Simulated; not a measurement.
The slab is wurtzite AlN(10-10), 3x2 cell, 3 double layers, lowest double layer fixed; cell 9.3 x 10.0 Å; about 6 Å thick over its heavy atoms, 24 atoms held. Calculation: PBE-D3(BJ) (plane waves to 420 eV, PAW). k mesh 1 x 1 x 1. The slab states were run without spin polarisation. A thicker slab, a larger cell or a denser mesh can move such energies by a tenth of an eV or more. No zero-point or entropy terms are included. Relaxed states are local minima reached from one prepared geometry each.

One H2O a cell is brought to wurtzite AlN(10-10). Relaxed result near the molecule:

```
atom    x (Å)   y (Å)  z (Å)
------  -----  ------  -----
Al(2)   1.517   2.482  6.418
N(3)    1.590   4.355  6.368
N(24)   3.114   1.791  7.255
Al(25)  3.114  -0.040  6.997
Al(26)  4.711   2.482  6.418
N(27)   4.639   4.355  6.367
N(36)   3.114   6.896  7.212
Al(37)  3.115   5.067  7.326
O(a0)   3.122   4.230  8.881
H(a1)   3.099   4.754  9.691
H(a2)   3.115   2.212  8.199
```

What is the energy change on arrival against the free H2O and the slab before, and how much of it is dispersion?

-2.60 eV (negative: bound); the D3 term gives -0.19 eV of it. Bonds to the surface: N(24)-H(a2) 1.03 Å, Al(37)-O(a0) 1.77 Å. A bond of the molecule or of the site has already stretched, broken or formed on arrival.
